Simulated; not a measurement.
Consider the surface energy of the Ag(111) slab, the mean of its two faces. Reaction: 8 Ag (fcc) → cell A.

A: a slab of Ag (fcc, Fm-3m) cut along (111), 8 atoms, hexagonal cell of 2.93 Å (7.5 Å²), symmetry P-3m1 within 0.02 Å, 16.7 Å thick under 16 Å of vacuum, in-plane vectors held at the crystal's; planes from bottom to top: Ag × 8; all atoms within 0.5 Å of the crystal's sites, in a cell too small to show a reconstruction; spin state with PBE: run without spin.

The program with PAW potentials; structures come from PBE relaxations, nuclei static, no net charge. The program runs with its PAW set soft_1. Other levels take these structures. The lattices are those relaxed with PBE, so at other levels the solids can be strained, which adds to the spread. A dispersion term was computed with PBE (D3(BJ)) and r2SCAN (D4) only, and is taken off here.

Measured surface energy, not of this face alone: 1.25 J/m² (liquid surface tension extrapolated to 0 K by a phenomenological method; average over faces; as tabulated in Patra and co-workers, 2017, arXiv:1702.08515). It is no value for one ideal face, so it sets the scale and ranks no level.

Q: What do the levels (PBE, LDA, PBEsol, RPBE, r2SCAN) give beside the measured value?

A: 
```tsv
Functional	computed (J/m²)	computed less measured
PBE	0.74	-0.51
LDA	1.13	-0.12
PBEsol	0.99	-0.26
RPBE	0.55	-0.70
r2SCAN	0.91	-0.34
```

The levels shown span 0.58 J/m², from RPBE (0.55) to LDA (1.13).
